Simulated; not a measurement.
Consider this model of amorphous Si$_{24}$O$_{18}$C$_{12}$N$_{12}$H$_{6}$.

```
C2HN2O3Si4
1.0
    9.81276     0.00000     0.00000
    0.00000     9.81276     0.00000
    0.00000     0.00000     9.81276
Si O C N H
24 18 12 12 6
Direct
  0.38325   0.02862   0.27281
  0.15811   0.02422   0.03042
  0.36372   0.24552   0.94656
  0.73776   0.65958   0.17098
  0.63117   0.20493   0.82215
  0.86511   0.56125   0.74979
  0.74733   0.30033   0.57494
  0.14267   0.18720   0.75734
  0.24645   0.54123   0.34860
  0.93740   0.11877   0.37116
  0.40318   0.31828   0.58735
  0.46977   0.31214   0.14597
  0.47968   0.72681   0.30367
  0.98259   0.42260   0.17569
  0.14139   0.44305   0.88986
  0.20592   0.74778   0.85474
  0.43520   0.53328   0.95642
  0.68116   0.67645   0.83704
  0.55258   0.51560   0.40933
  0.88487   0.06016   0.93236
  0.21006   0.05809   0.51990
  0.72574   0.12604   0.14403
  0.06206   0.69962   0.54804
  0.85540   0.88675   0.39752
  0.47381   0.16064   0.84643
  0.08491   0.34527   0.76209
  0.25907   0.00654   0.15879
  0.99471   0.79604   0.42834
  0.15377   0.87244   0.95692
  0.68675   0.16870   0.66554
  0.86326   0.23460   0.47464
  0.66474   0.40838   0.47642
  0.31416   0.68895   0.29215
  0.16002   0.58541   0.48406
  0.24950   0.19934   0.62074
  0.63044   0.25366   0.17778
  0.53750   0.68026   0.46251
  0.10105   0.11930   0.40863
  0.86876   0.54988   0.19058
  0.11482   0.60626   0.86816
  0.12609   0.46986   0.25105
  0.93421   0.61054   0.60925
  0.65555   0.39815   0.80319
  0.52918   0.90779   0.24628
  0.04593   0.02900   0.71999
  0.39900   0.21267   0.28508
  0.14157   0.95064   0.65453
  0.66453   0.93601   0.22153
  0.38287   0.43223   0.42066
  0.57284   0.57607   0.22576
  0.91425   0.17103   0.18647
  0.48488   0.49428   0.12748
  0.39712   0.28293   0.40246
  0.17118   0.80177   0.66986
  0.70773   0.72388   0.00602
  0.31547   0.41309   0.89722
  0.98525   0.08413   0.07552
  0.36908   0.69491   0.90759
  0.21557   0.14999   0.91723
  0.76853   0.83099   0.24702
  0.02496   0.39349   0.01001
  0.93574   0.98955   0.79339
  0.72671   0.12159   0.95633
  0.59887   0.50877   0.85858
  0.77069   0.41244   0.71789
  0.33508   0.97715   0.43459
  0.27026   0.78233   0.61942
  0.42459   0.77357   0.94734
  0.76081   0.87122   0.51574
  0.40119   0.91996   0.49047
  0.98632   0.30109   0.98294
  0.71487   0.82761   0.01086
```

Methods: PBE, scalar-relativistic without spin-orbit coupling; r2SCAN, scalar-relativistic without spin-orbit coupling; HSE06, scalar-relativistic without spin-orbit coupling. Neutral PBE cell, which sets geometry, pressure and energy: sampling: a 2×2×2 Γ-centred mesh; Fermi-Dirac width 0.02 eV; no spin polarisation. Exact exchange is cut at the faces of this 10 Å cell, which leaves hybrid gaps a finite-size error.

The cell was made by melting and quenching with the CHGNet potential and then relaxed with DFT. O and N atoms were pushed apart under 1.9 Å during the dynamics, to hinder bonds among them. The hot cell started wider than the set density and was brought back towards it in steps. It is the lowest in DFT energy of 2 quenches. It is a model cell: composition and starting density were chosen by hand, and all elements were melted together. No dispersion term was used. Its density started from a set value of 2.25 and ended at 2.25 g/cm³. Cooling (nominally 470 K/ps over its main leg) ran many orders faster than in experiment, which tends to leave more defects and strain. A cell of this size samples the disorder only roughly. The volume was held where the preparation left it.

Question: Give the pressure and the spacing of the highest filled and lowest empty levels.

Answer: 
```yaml
Pressure on a 2×2×2 Γ-centred mesh: -0.82 GPa
Largest force and stress component on that mesh (the relaxation ran on the zone centre alone): 0.15 eV/Å and 3.6 GPa
Gap on a 2×2×2 Γ-centred mesh (PBE): 0.58 eV
Gap at the zone centre (PBE): 0.74 eV
Gap at the zone centre (r2SCAN): 0.86 eV
Gap at the zone centre (HSE06): 1.45 eV
Distance between the nearest levels spread over more than a fifth of the atoms or a third of the atoms of their main element (six at least) (PBE, zone centre): 0.74 eV
```

Question: At PBE and the zone centre, how localised are the states just below and above the Fermi level (participation number: the atoms over which a state spreads)?

Answer: The highest filled state is spread over 6.1 atoms' worth, largest on C52, with weights by element (charge in smoothed Voronoi cells) C 0.57, Si 0.26, N 0.08. The lowest empty state is spread over 13.8 atoms' worth, largest on Si18, with weights by element (charge in smoothed Voronoi cells) Si 0.47, C 0.20, N 0.18.

Cut-offs for bonds: Si-Si 2.60 Å, Si-O 2.08 Å, Si-C 2.19 Å, Si-N 2.08 Å, Si-H 1.70 Å, O-O 1.58 Å, O-C 1.70 Å, O-N 1.64 Å, O-H 1.16 Å, C-C 1.78 Å, C-N 1.74 Å, C-H 1.32 Å, N-N 1.70 Å, N-H 1.28 Å, H-H 0.90 Å. Two cations that share two anions don't count as bonded, nor two that share one unless they lie closer than Si-Si 2.38 Å, Si-C 2.00 Å, C-C 1.63 Å.

Added carriers, by PBE, scalar-relativistic without spin-orbit coupling on the zone centre alone. Charged cells keep the cell fixed and stand in a uniform background, with no image correction, at a width of 0.01 eV; where the count is odd the moment is locked at 1 μB, unless the neutral cell bore moments. Each starts from the undistorted neutral geometry alone. PBE's self-interaction favours spread-out carriers, so it can miss traps that a hybrid finds.

Question: What happens at PBE when the cell takes an extra electron and the atoms relax?

Answer: Relaxation lowers the charged cell by 0.39 eV. The largest moves are O41 0.67 Å, O39 0.55 Å, Si14 0.46 Å, H71 0.43 Å. The level that holds the added charge spreads over 7.8 atoms' worth, most on C51 (weight 0.28): a partly localised carrier. No bond crosses its cut-off with a change of over 0.15 Å. Made neutral again at that geometry, the cell lies +0.42 eV from the neutral start (a closed shell was imposed there, with levels 0.16 eV apart, so this is an upper bound).

Question: What happens at PBE when the cell takes a hole and the atoms relax?

Answer: Relaxation lowers the charged cell by 0.25 eV. The largest moves are O33 0.09 Å, C52 0.09 Å, N56 0.08 Å, H70 0.06 Å. The level that was emptied spreads over 6.1 atoms' worth, most on C52 (weight 0.38): a partly localised carrier. No bond crosses its cut-off with a change of over 0.15 Å. Made neutral again at that geometry, the cell lies +0.23 eV from the neutral start (a closed shell was imposed there, with levels 0.35 eV apart, so this is an upper bound).

A PBE run started with 1 μB on atoms that lack a bond or may hold spare charge lost its moments; other starts weren't tried.
